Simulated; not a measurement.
**TiC, response to strain**

The parent structure is TiC in the rock salt structure (space group Fm-3m, No. 225; relaxed with 0.1 eV smearing).

```xyz
2
Lattice="0.0000 2.1664 2.1664 2.1664 0.0000 2.1664 2.1664 2.1664 0.0000" Properties=species:S:1:pos:R:3 pbc="T T T"
C      0.0000     0.0000     0.0000
Ti     2.1664     2.1664     2.1664
```

Cartesian axes are those of the cell as printed.

Strains are applied to the cell and any free atomic positions relax; under biaxial strain the out-of-plane vector relaxes too; under stress the whole cell relaxes.

Levels (PAW, earlier PAW set): PBE (420 eV, no spin-orbit coupling); r2SCAN (500 eV, without spin-orbit coupling).

The base cell above is that of PBE; each level relaxes its own structures.

Notes on the quantities. energy relative to the base: free energy F.

| case | energy relative to the base, PBE | energy relative to the base, r2SCAN |
|---|---|---|
| biaxial strain −1.24 %, plane normal [001], relaxed out of plane | +5.8 meV/atom | +6.0 meV/atom |
| biaxial strain −0.84 %, plane normal [001], relaxed out of plane | +2.6 meV/atom | +2.7 meV/atom |
| biaxial strain +0.84 %, plane normal [001], relaxed out of plane | +2.5 meV/atom | +2.6 meV/atom |
| biaxial strain −2.13 %, plane normal [111], relaxed out of plane | +16 meV/atom | +17 meV/atom |
| isotropic strain −2.38 % | +44 meV/atom | +45 meV/atom |
| isotropic strain +5.97 % | +0.213 eV/atom | +0.224 eV/atom |
| uniaxial strain ε_yy = −3.76 % | +26 meV/atom | +27 meV/atom |
| uniaxial strain ε_zz = −2.15 % | +8.1 meV/atom | +8.4 meV/atom |
| uniaxial strain ε_zz = +4.70 % | +30 meV/atom | +31 meV/atom |
| uniaxial stress, 3 GPa tension along x | +0.7 meV/atom | +0.6 meV/atom |
| uniaxial stress, 2 GPa compression along x | +0.3 meV/atom | +0.3 meV/atom |
| tensor shear ε_xz = −1.91 % | +7.8 meV/atom | +8.7 meV/atom |

The two levels differ by at most about 10 meV/atom. Near ties aside, they put the cases in the same order.

Stability under load was not tested beyond the relaxation. All final runs are without spin polarisation.
